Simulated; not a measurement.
**(Al,Mg,Zr)N: Al$_{14}$MgZrN$_{16}$**

A 64-atom cell of (Al,Mg,Zr)N started in the wurtzite structure, site fractions Al 0.875, Mg 0.062, Zr 0.062, short-range order +0.03 in the first shell of the mixed sites (0 is random, a negative value favours unlike neighbours), space group Cm at the end.

All values below come from PBE (plane waves to 420 eV, PAW). Scalar-relativistic, without spin–orbit coupling; PBE gaps are too small against experiment. Its k-point mesh 3×3×3, Fermi–Dirac width 0.01 eV.

- volume per atom: 11.06 Å³
- Al–N bonds: 1.914 Å on average, from 1.824 to 1.956 (112)
- N–Zr bonds: 2.057 Å on average, from 2.009 to 2.095 (8)
- Mg–N bonds: 2.068 Å on average, from 1.987 to 2.092 (8)
- PBE gap over the mesh and listed points off it: 3.17 eV

```xyz
64
Lattice="1.5842 -8.2585 -5.0718 -1.5736 8.2524 -5.0586 7.9336 2.7634 5.0586" Properties=species:S:1:pos:R:3 pbc="T T T"
Al     3.1590    -1.8020    -2.5341
Al     1.6842     0.8636    -2.5477
Al     1.6221     0.8994    -7.5923
Al     4.7778     6.4213    -2.5370
Al     4.7301     0.9192    -2.5341
Al     4.7202     0.8918     2.5273
Al     3.2391     3.6810    -2.5316
Al     4.7117    -4.6039    -2.5481
Al     1.6041     6.4727    -2.5313
Al     1.5962    -4.5883    -2.5156
Al     7.9552     0.8717     2.5270
Al     6.3617     3.6658    -2.5156
Zr     6.3280     3.5962     2.4851
Mg     6.2585    -1.7774    -2.5434
Zr     0.0660     3.7281    -2.5735
Al     7.9330     0.9755    -2.5481
Al     1.5747    -0.9129    -0.0086
Al     1.6171    -6.4415    -4.9788
Al     0.0543     1.8046    -5.1716
Mg     4.7395    -0.9004    -5.0995
Al     3.1680     1.8466    -0.0086
Al     3.2054     1.8624    -5.0824
Al     3.1846    -3.6462    -5.0256
Al     1.6483     4.6307    -5.1325
Al     1.5798    -0.9532    -5.0824
Al     6.3461     7.3569    -0.0717
Al     6.3401     1.8191    -5.0256
Al     4.7517     4.5954    -0.0717
Al     6.3296    -3.6334     0.0522
Al     4.7491    -0.9059    -0.0093
Al     7.9014    -0.9110     0.0522
Al     6.3374     1.7745    -0.0739
N      3.1451    -1.8102    -0.5996
N      1.5793     0.9242    -0.6145
N      1.6353     0.8918    -5.6774
N      4.8748     6.3654    -0.6512
N      4.7302     0.9353    -0.5996
N      4.7796     1.0864    -5.7363
N      3.1492     3.6706    -0.6176
N      3.2026     3.6962    -5.6857
N      3.0390    -1.9285    -5.7363
N      0.0539     3.6695    -5.6251
N      6.3457     9.2071    -0.6176
N      6.3726     3.6359    -0.5664
N      7.9542    -4.5568    -0.4951
N      6.3468    -1.8284    -0.4540
N      1.5798    -4.6196    -5.5537
N      7.9238     0.8957    -0.6271
N      1.5474    -0.9379    -3.1444
N      0.1264     1.7630    -3.2405
N      0.0275     1.8201    -8.1241
N      3.1743     7.3471    -3.1122
N      3.1760     1.8828    -3.1444
N      4.7344    -6.4241    -3.1601
N      1.7598     4.6835    -3.2152
N      3.1548    -3.6616    -3.1071
N      1.5871    -0.8975    -8.2187
N      7.9619    -0.9286     1.9644
N      6.3475     1.6516     1.8434
N      4.8015     4.5754    -3.0943
N      6.2469    -3.7467    -3.2378
N      4.5994    -0.8195    -3.0706
N      7.9582    -0.7827    -3.2378
N      6.3384     1.8526    -3.1071
```
